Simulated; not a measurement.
# HfSi2, element substitutions

Take HfSi2 (space group Cmcm, No. 63; a = 3.650 Å, b = 14.350 Å, c = 3.635 Å) as the base.

Each row replaces one element on all its sites; cell and atoms are relaxed.

Method: plane-wave PAW DFT at the PBEsol level (unnamed code 420 eV), scalar-relativistic without spin-orbit coupling.

| change | density | shortest interatomic distance |
|---|---|---|
| base | 8.19 g/cm³ | 2.412 Å |
| Hf → Zr | 5.00 g/cm³ | 2.412 Å |
| Si → C | 11.69 g/cm³ | 1.647 Å |
| Si → Pd | 13.23 g/cm³ | 2.713 Å |

No phonon test of stability was made. As relaxed here, HfC2 and HfPd2 are hypothetical phases, not in the database extracts checked. All final runs are without spin polarisation. HfPd2 changed shape or symmetry markedly on relaxing and may have left the parent's structure type.
